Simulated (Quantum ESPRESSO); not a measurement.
# Refining one setting for KCaHfBiO6 (F-43m, 10 atoms in the cell)

```
KCaHfBiO6
1.0
    0.00000     4.16327     4.16327
    4.16327     0.00000     4.16327
    4.16327     4.16327     0.00000
K Ca Hf Bi O
1 1 1 1 6
Cartesian
  2.08163   2.08163   2.08163
  6.24490   6.24490   6.24490
  4.16327   4.16327   4.16327
  0.00000   0.00000   0.00000
  2.10345   4.16327   4.16327
  4.16327   6.22309   4.16327
  6.22309   4.16327   4.16327
  4.16327   2.10345   4.16327
  4.16327   4.16327   6.22309
  4.16327   4.16327   2.10345
```

Level of theory: PBEsol, PseudoDojo standard norm-conserving (PBESOL) pseudopotentials (plane waves; Quantum ESPRESSO).

The starting cell comes from a database of computed structures (which also holds hypothetical and non-ambient phases and stackings), without a prior relaxation at this level. Spin-orbit coupling is off. In the base run, with a pressure of about -6 GPa the cell is away from its equilibrium volume at this level.

Held fixed: ecutwfc = 85 Ry; occupations = fixed; potentials = {K: K.upf, Ca: Ca.upf, Hf: Hf.upf, Bi: Bi.upf, O: O.upf}; nbnd = 49; conv_thr = 1e-09 Ry; mixing_beta = 0.7.

ΔF is the free energy per atom less that of the last row (automatic 6 6 6 0 0 0).

| K_POINTS | ΔF (meV/atom) | pressure (GPa) | largest force (eV/Å) | gap on the mesh (eV) | k-points | iterations |
|---|---|---|---|---|---|---|
| automatic 1 1 1 0 0 0 | 596.1 | 0.33 | 0.171 | 1.049 | 1 | 13 |
| automatic 2 2 2 0 0 0 | 28.6 | -5.88 | 0.326 | 1.207 | 3 | 11 |
| automatic 3 3 3 0 0 0 | 1.50 | -5.87 | 0.158 | 1.258 | 4 | 12 |
| automatic 4 4 4 0 0 0 | 0.22 | -5.83 | 0.150 | 1.239 | 8 | 12 |
| automatic 5 5 5 0 0 0 | 0.02 | -5.82 | 0.147 | 1.261 | 10 | 11 |
| automatic 6 6 6 0 0 0 | 0.00 | -5.82 | 0.147 | 1.240 | 16 | 12 |

Energy within 10 meV/atom of the last row: from K_POINTS = automatic 3 3 3 0 0 0 on; the one before it is off by 29 meV/atom.

Pressure within 1 GPa of the last row: from K_POINTS = automatic 2 2 2 0 0 0 on; the one before it is off by 6.1 GPa. The value it settles on is -5.8 GPa at this level of theory and with the other settings as held.

Gaps are taken between levels on the mesh.
